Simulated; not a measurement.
Starting geometry of a relaxation of a model of amorphous Hf₆Nb₆Ta₆Ti₆Zr₆N₁₅, as a machine-learned potential (CHGNet) left it. It is a model cell: composition and starting density were chosen by hand, and all elements were melted together. Formal charges leave 87 electrons over.

```yaml
crystal:
  lattice:
    - [8.68941, 0.00000, 0.00000]
    - [0.00000, 8.68941, 0.00000]
    - [0.00000, 0.00000, 8.68941]
  atoms:
    - { symbol: Hf, position: [0.81874, 0.96085, 0.70014] }
    - { symbol: Hf, position: [0.22946, 0.97724, 0.29882] }
    - { symbol: Hf, position: [0.62687, 0.74428, 0.88193] }
    - { symbol: Hf, position: [0.91749, 0.54725, 0.84063] }
    - { symbol: Hf, position: [0.60679, 0.36210, 0.92745] }
    - { symbol: Hf, position: [0.06782, 0.43367, 0.50402] }
    - { symbol: Nb, position: [0.36844, 0.22636, 0.50515] }
    - { symbol: Nb, position: [0.85272, 0.84765, 0.25637] }
    - { symbol: Nb, position: [0.09219, 0.64602, 0.15211] }
    - { symbol: Nb, position: [0.51433, 0.06602, 0.77469] }
    - { symbol: Nb, position: [0.39755, 0.56698, 0.04542] }
    - { symbol: Nb, position: [0.20132, 0.67431, 0.80787] }
    - { symbol: Ta, position: [0.44450, 0.51775, 0.65959] }
    - { symbol: Ta, position: [0.58036, 0.33839, 0.30047] }
    - { symbol: Ta, position: [0.24241, 0.31942, 0.81825] }
    - { symbol: Ta, position: [0.93537, 0.21100, 0.93402] }
    - { symbol: Ta, position: [0.63097, 0.06609, 0.08140] }
    - { symbol: Ta, position: [0.74061, 0.30707, 0.62002] }
    - { symbol: Ti, position: [0.96351, 0.89281, 0.97546] }
    - { symbol: Ti, position: [0.34326, 0.59580, 0.36108] }
    - { symbol: Ti, position: [0.79013, 0.51626, 0.17730] }
    - { symbol: Ti, position: [0.53177, 0.79546, 0.20944] }
    - { symbol: Ti, position: [0.37732, 0.84368, 0.59343] }
    - { symbol: Ti, position: [0.07939, 0.11473, 0.60686] }
    - { symbol: Zr, position: [0.03967, 0.77176, 0.51557] }
    - { symbol: Zr, position: [0.28728, 0.95423, 0.97233] }
    - { symbol: Zr, position: [0.69778, 0.63827, 0.49472] }
    - { symbol: Zr, position: [0.23468, 0.29185, 0.16651] }
    - { symbol: Zr, position: [0.62059, 0.01001, 0.43335] }
    - { symbol: Zr, position: [0.91361, 0.18409, 0.29251] }
    - { symbol: N, position: [0.85654, 0.69505, 0.04988] }
    - { symbol: N, position: [0.24861, 0.63603, 0.56808] }
    - { symbol: N, position: [0.90211, 0.99114, 0.46302] }
    - { symbol: N, position: [0.75614, 0.27271, 0.11049] }
    - { symbol: N, position: [0.30585, 0.76741, 0.17751] }
    - { symbol: N, position: [0.16279, 0.48101, 0.97905] }
    - { symbol: N, position: [0.08304, 0.08494, 0.09709] }
    - { symbol: N, position: [0.14320, 0.21477, 0.39998] }
    - { symbol: N, position: [0.56311, 0.57143, 0.25892] }
    - { symbol: N, position: [0.59878, 0.85584, 0.64921] }
    - { symbol: N, position: [0.99836, 0.31944, 0.72230] }
    - { symbol: N, position: [0.81120, 0.40207, 0.41103] }
    - { symbol: N, position: [0.98530, 0.78067, 0.76385] }
    - { symbol: N, position: [0.44302, 0.13627, 0.27168] }
    - { symbol: N, position: [0.48792, 0.29467, 0.71574] }
```

Computed with PBE, scalar-relativistic without spin-orbit coupling (plane waves to 420 eV, PAW). Sampling: one k-point at (1/4, 1/4, 1/4); Fermi-Dirac width 0.1 eV; no spin polarisation, though the count of electrons is odd. One k-point is coarse where levels lie close to the Fermi energy, as here: forces can move by some tenths of an eV/Å on a denser mesh. The cell may change its volume, not its shape.

Bonds are counted up to Hf-Hf 3.34 Å, Hf-Nb 3.23 Å, Hf-Ta 3.23 Å, Hf-Ti 3.23 Å, Hf-Zr 3.38 Å, Hf-N 2.82 Å, Nb-Nb 3.12 Å, Nb-Ta 3.12 Å, Nb-Ti 3.12 Å, Nb-Zr 3.27 Å, Nb-N 2.68 Å, Ta-Ta 3.12 Å, Ta-Ti 3.12 Å, Ta-Zr 3.27 Å, Ta-N 2.70 Å, Ti-Ti 3.12 Å, Ti-Zr 3.27 Å, Ti-N 2.66 Å, Zr-Zr 3.41 Å, Zr-N 2.98 Å, N-N 1.70 Å. Two cations that share two anions don't count as bonded, nor two that share one unless they lie closer than Hf-Hf 3.25 Å, Hf-Nb 3.15 Å, Hf-Ta 3.15 Å, Hf-Ti 3.15 Å, Hf-Zr 3.28 Å, Nb-Nb 3.04 Å, Nb-Ta 3.04 Å, Nb-Ti 3.04 Å, Nb-Zr 3.18 Å, Ta-Ta 3.04 Å, Ta-Ti 3.04 Å, Ta-Zr 3.18 Å, Ti-Ti 3.04 Å, Ti-Zr 3.18 Å, Zr-Zr 3.32 Å.

Problem. What does the relaxation do?

Solution. The energy falls by 35 meV/atom in 21 steps, and the largest force component goes from 1.48 to 0.030 eV/Å. The run converged. The volume changes by +0.2 %, to 657.7 Å³ (the energy change holds a step of up to some meV/atom where a fresh plane-wave basis is taken at the new cell). Stress components of up to 5.9 GPa stay. Mean coordination at one set of cut-offs (metal atoms count anions alone where O, N, F or Cl are present): Hf 3.17 to 3.17, Nb 2.67 to 2.83, Ta 2.83 to 2.83, Ti 2.83 to 2.67, Zr 3.33 to 3.50, N 5.93 to 6.00.

Problem. Which 12 atoms move most, and how (Å, apart from the cell's own change and a common shift)?

Solution. 
| atom | dx | dy | dz |
|---|---|---|---|
| N33 | -0.59 | -0.76 | -0.11 |
| Nb8 | -0.42 | -0.38 | -0.19 |
| N39 | 0.37 | 0.23 | -0.03 |
| Ti21 | 0.32 | -0.29 | 0.00 |
| Ti24 | 0.33 | -0.02 | 0.22 |
| Zr26 | -0.15 | 0.28 | -0.14 |
| Zr30 | -0.09 | -0.30 | 0.09 |
| Ti22 | -0.22 | 0.11 | 0.12 |
| N36 | 0.12 | 0.20 | -0.08 |
| N31 | 0.04 | -0.19 | -0.12 |
| Nb7 | 0.04 | 0.20 | -0.02 |
| Zr29 | -0.17 | 0.06 | 0.02 |
